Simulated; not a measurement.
The reference is B$_{2}$O$_{3}$ (space group P3_121, No. 152).

```xyz
15
Lattice="4.3491 0.0000 0.0000 -2.1745 3.7664 0.0000 0.0000 0.0000 8.3716" Properties=species:S:1:pos:R:3 pbc="T T T"
B      2.0308     2.2656     6.4862
B      1.3716     0.6259     0.9052
B      3.1212     0.8749     3.6957
B      0.9467     2.8915     1.8853
B     -0.1438     1.5008     7.4664
B     -0.8029     3.1405     4.6758
O     -0.5552     2.0682     3.8531
O      0.6610     2.2515     6.6436
O     -0.1059     3.2131     1.0626
O      2.0687     0.5533     4.5184
O      1.6194     1.6982     1.7279
O      2.8356     1.5149     7.3090
O     -1.8283     3.1667     5.5810
O      0.3463     0.5997     0.0000
O      3.6566     0.0000     2.7905
```

Cartesian axes are those of the cell as printed.

All numbers come from PBEsol, no spin-orbit coupling.

Now apply this change: biaxial strain −2.63 %, plane normal [001], relaxed out of plane (Cartesian); in-plane vectors clamped, the third vector and the atoms free.

Q: What happens to the out-of-plane strain and in-plane stress?

A: The out-of-plane strain is +0.75 %; the mean in-plane stress (compression positive) amounts to +6.0 GPa.

Stability against distortions was not tested.
